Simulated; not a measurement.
Base system: MoS₂ in the 2H-MoS2 type structure (space group P6_3/mmc, No. 194; a = 3.109 Å, c = 11.709 Å; layered, stacked along the Cartesian z axis).

Modification: a hydrostatic pressure of 7 GPa.

Levels (PAW): PBEsol-D3(BJ) (420 eV, spin-orbit coupling left out); r2SCAN (500 eV, no spin-orbit coupling).

The geometry is relaxed with PBEsol-D3(BJ).

- PBEsol-D3(BJ) smallest direct gap = 1.58 eV
- PBEsol-D3(BJ) band gap = 0.18 eV
- PBEsol-D3(BJ) width of the top valence band = 2.11 eV

### Question
Predict the smallest direct gap, band gap and width of the top valence band from r2SCAN.

### Answer
The smallest direct gap rises by 0.26 eV to 1.84 eV; the band gap rises by 0.15 eV, from 0.18 eV to 0.33 eV; the width of the top valence band grows by 0.066 eV to 2.17 eV.

Single points use the geometry relaxed with PBEsol-D3(BJ). Their cutoffs differ, which shifts pressures a little. Load acts through the strain it causes; cell and atoms are relaxed under it. Whether these cells are dynamically stable was not tested. No other phases were tried under pressure. The zero or small gap of MoS2 under pressure 7 GPa can change with the level of theory.
